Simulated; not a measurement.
```yaml
crystal:
  lattice:
    - [4.18638, 0.00000, 0.00000]
    - [0.00000, 4.18638, 0.00000]
    - [0.00000, 0.00000, 41.78407]
  atoms:
    - { symbol: Pb, position: [0.00000, 0.00000, 0.00722] }
    - { symbol: O, position: [0.50000, 0.50000, 0.99824] }
    - { symbol: Zr, position: [0.50000, 0.50000, 0.05301] }
    - { symbol: O, position: [0.50000, 0.00000, 0.04559] }
    - { symbol: O, position: [0.00000, 0.50000, 0.04559] }
    - { symbol: Pb, position: [0.00000, 0.00000, 0.11107] }
    - { symbol: O, position: [0.50000, 0.50000, 0.10061] }
    - { symbol: Zr, position: [0.50000, 0.50000, 0.15478] }
    - { symbol: O, position: [0.50000, 0.00000, 0.14811] }
    - { symbol: O, position: [0.00000, 0.50000, 0.14811] }
    - { symbol: Pb, position: [0.00000, 0.00000, 0.21330] }
    - { symbol: O, position: [0.50000, 0.50000, 0.20263] }
    - { symbol: Zr, position: [0.50000, 0.50000, 0.25679] }
    - { symbol: O, position: [0.50000, 0.00000, 0.25020] }
    - { symbol: O, position: [0.00000, 0.50000, 0.25020] }
    - { symbol: Pb, position: [0.00000, 0.00000, 0.31537] }
    - { symbol: O, position: [0.50000, 0.50000, 0.30465] }
    - { symbol: Zr, position: [0.50000, 0.50000, 0.35882] }
    - { symbol: O, position: [0.50000, 0.00000, 0.35225] }
    - { symbol: O, position: [0.00000, 0.50000, 0.35225] }
    - { symbol: Pb, position: [0.00000, 0.00000, 0.41740] }
    - { symbol: O, position: [0.50000, 0.50000, 0.40668] }
    - { symbol: Zr, position: [0.50000, 0.50000, 0.46085] }
    - { symbol: O, position: [0.50000, 0.00000, 0.45428] }
    - { symbol: O, position: [0.00000, 0.50000, 0.45428] }
    - { symbol: Pb, position: [0.00000, 0.00000, 0.51944] }
    - { symbol: O, position: [0.50000, 0.50000, 0.50871] }
    - { symbol: Zr, position: [0.50000, 0.50000, 0.56288] }
    - { symbol: O, position: [0.50000, 0.00000, 0.55630] }
    - { symbol: O, position: [0.00000, 0.50000, 0.55630] }
    - { symbol: Pb, position: [0.00000, 0.00000, 0.62129] }
    - { symbol: O, position: [0.50000, 0.50000, 0.61074] }
    - { symbol: Zr, position: [0.50000, 0.50000, 0.66478] }
    - { symbol: O, position: [0.50000, 0.00000, 0.65831] }
    - { symbol: O, position: [0.00000, 0.50000, 0.65831] }
    - { symbol: K, position: [0.00000, 0.00000, 0.71613] }
    - { symbol: O, position: [0.50000, 0.50000, 0.71279] }
    - { symbol: Ta, position: [0.50000, 0.50000, 0.76180] }
    - { symbol: O, position: [0.50000, 0.00000, 0.76054] }
    - { symbol: O, position: [0.00000, 0.50000, 0.76054] }
    - { symbol: K, position: [0.00000, 0.00000, 0.80964] }
    - { symbol: O, position: [0.50000, 0.50000, 0.80797] }
    - { symbol: Ta, position: [0.50000, 0.50000, 0.85735] }
    - { symbol: O, position: [0.50000, 0.00000, 0.85595] }
    - { symbol: O, position: [0.00000, 0.50000, 0.85595] }
    - { symbol: K, position: [0.00000, 0.00000, 0.90470] }
    - { symbol: O, position: [0.50000, 0.50000, 0.90332] }
    - { symbol: Ta, position: [0.50000, 0.50000, 0.95305] }
    - { symbol: O, position: [0.50000, 0.00000, 0.95174] }
    - { symbol: O, position: [0.00000, 0.50000, 0.95174] }
```

Method: PBE (plane waves to 420 eV, PAW). Spin–orbit coupling is left out; the runs are not spin-polarised; with elements this heavy it can move edges by tenths of an eV. Its k-point mesh 9×9×1, Fermi–Dirac width 0.05 eV.

This cell holds two materials in layers. Name them, and give the strain, in plane and along the normal, of the bulk form of the thinner layer's material when it is held on this in-plane lattice and free to relax along the normal.

A (001) superlattice of 7 unit cells of PbZrO3 and 3 of KTaO3 (both in the cubic perovskite type), in-plane lattice that of PbZrO3; the cell holds Pb7O30Zr7K3Ta3 (PbZrO3 held in this type, which need not be the stable form; untilted, as the cell's symmetry holds it, where a distortion can lie lower; ending in P4mm, with cations and oxygens shifted against each other along the normal, so no longer cubic though the mean c/a is 1.00).
The strain of bulk KTaO3 held on this lattice, in plane and along the normal is +4.02 %, then -1.31 %.
